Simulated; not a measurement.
P on the Si site + As on the Si site (P_Si+As_Si) in silicon (the name describes the start): one set of geometries, relaxed with PBE, evaluated (PAW, plane waves to 420 eV, 500 eV under r2SCAN) with PBE, r2SCAN.

Details: 216-site cell; 2×2×2 shifted k-points; start: P and As on neighbouring Si sites, 2.37 Å apart; elemental references for r2SCAN relaxed with r2SCAN; charged states image-corrected; finite-size errors of tenths of an eV; relaxed from one start, so a lower configuration may exist.

```json
[
 {"quantity": "host gap (eV)", "PBE": "0.61", "r2SCAN": "___"},
 {"quantity": "ε(+2/+1) above the VBM (eV)", "PBE": "0.14", "r2SCAN": "___"},
 {"quantity": "ε(+1/0) above the VBM (eV)", "PBE": "0.37", "r2SCAN": "___"},
 {"quantity": "largest moment on one atom at charge +1 (μB)", "PBE": "0.13", "r2SCAN": "___"},
 {"quantity": "neutral formation energy against rhombohedral As, black phosphorus, silicon (eV)", "PBE": "0.77", "r2SCAN": "___"}
]
```

Q: Given the lower rungs, what does r2SCAN give?

A: 
- host gap (eV), r2SCAN: 0.79
- ε(+2/+1) above the VBM (eV), r2SCAN: 0.20
- ε(+1/0) above the VBM (eV), r2SCAN: 0.51
- largest moment on one atom at charge +1 (μB), r2SCAN: 0.16
- neutral formation energy against rhombohedral As, black phosphorus, silicon (eV), r2SCAN: 0.80

The program is a code for electronic structure.
